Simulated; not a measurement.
Ni_B in zinc-blende BN: one set of geometries, relaxed with PBE, evaluated (PAW, plane waves to 420 eV, 500 eV under r2SCAN) with PBE, r2SCAN.

Details: 64-site cell; 2×2×2 shifted k-points; start: the B site; charged states image-corrected; no Hubbard U; finite-size errors of tenths of an eV; flagged in the runs: a doubtful potential alignment.

```
quantity                                                                   PBE  r2SCAN
------------------------------------------------------------------------  ----  ------
host gap (eV)                                                             4.46    4.99
ε(+1/0) above the VBM (eV)                                                0.34    0.19
largest moment on one atom at charge +1 (μB)                              0.93    1.09
neutral formation energy against alpha boron, fcc Ni, ferromagnetic (eV)  7.27    6.78
largest moment on one atom at charge 0 (μB)                               1.38    1.51
```

PBE narrows the gap by 0.53 eV against r2SCAN, and puts the (+1/0) level 0.15 eV higher above the valence-band maximum.

The program is an electronic-structure code.
